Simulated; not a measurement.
Seebeck coefficient (μV/K, mean over directions) of n-type Li2Se (Fm-3m) against carrier density, PBEsol, rigid bands. Computed gap 2.82 eV; densities at which minority carriers matter at this gap, or further valleys turn the trend, are left out. Conductivity mass 0.38 mₑ (harmonic mean over directions), N_c = 1.8e19 cm⁻³ at 300 K.

| electron density | 300 K | 500 K |
|---|---|---|
| 1e16 cm⁻³ | -862 | -929 |
| 1e17 cm⁻³ | -664 | -730 |
| 1e18 cm⁻³ | -466 | ? |
| 3e18 cm⁻³ | ? | -438 |
| 1e19 cm⁻³ | -271 | -335 |
| 3e19 cm⁻³ | -184 | -245 |
| 1e20 cm⁻³ | -104 | -153 |
| 3e20 cm⁻³ | -54 | ? |
| 1e21 cm⁻³ | -25 | -42 |

Question: Some entries are withheld; supply them.

Answer: 
- 1e18 cm⁻³, 500 K: -532
- 3e18 cm⁻³, 300 K: -372
- 3e20 cm⁻³, 500 K: -87

Rigid bands with a gap fixed in temperature, one relaxation time for all states, no polarons or phonon drag, and whether or not such doping can be reached. Spin-orbit coupling is left out.

Formula and space group known from diffraction (Crystallography Open Database), not checked to be the room-temperature form: Li2Se (Fm-3m).
